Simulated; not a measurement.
## P, response to strain

The parent structure is P (space group Cmce, No. 64; layered, stacked along the Cartesian y axis; relaxed with 0.1 eV smearing).

```
CELL_PARAMETERS angstrom
      1.66147    -5.09300     0.00000
      1.66147     5.09300     0.00000
      0.00000     0.00000     4.15785
ATOMIC_POSITIONS crystal
  P  0.89346 0.10654 0.07150
  P  0.10654 0.89346 0.92850
  P  0.39346 0.60654 0.42850
  P  0.60654 0.39346 0.57150
```

Cartesian axes are those of the cell as printed.

Strains are applied to the cell and any free atomic positions relax; under biaxial strain the out-of-plane vector relaxes too.

Level of theory: DFT with PBE-D3(BJ), PAW potentials and a 420 eV plane-wave cutoff, spin-orbit coupling left out, earlier PAW set.

Notes on the quantities. pressure: mean of the normal stresses, compression positive.

| variant | pressure | volume per atom |
|---|---|---|
| base | 0.0 GPa | 17.59 Å³ |
| biaxial strain −3.48 %, plane normal [001], relaxed out of plane | [?] | [?] |
| biaxial strain −2.64 %, plane normal [001], relaxed out of plane | 2.2 GPa | 17.14 Å³ |
| biaxial strain +0.48 %, plane normal [001], relaxed out of plane | -0.3 GPa | 17.67 Å³ |
| isotropic strain −0.32 % | 0.4 GPa | 17.42 Å³ |
| isotropic strain +1.01 % | -1.3 GPa | 18.13 Å³ |
| isotropic strain +1.08 % | -1.4 GPa | 18.17 Å³ |
| uniaxial strain ε_yy = −2.24 % | 0.7 GPa | 17.20 Å³ |
| uniaxial strain ε_zz = −1.95 % | 0.6 GPa | 17.25 Å³ |
| tensor shear ε_xy = −0.63 % | 0.0 GPa | 17.59 Å³ |

**Question.** What belongs in the blanks?

**Answer.** 
- biaxial strain −3.48 %, plane normal [001], relaxed out of plane, pressure: 3.0 GPa
- biaxial strain −3.48 %, plane normal [001], relaxed out of plane, volume per atom: 16.98 Å³

Whether these cells are dynamically stable was not tested.
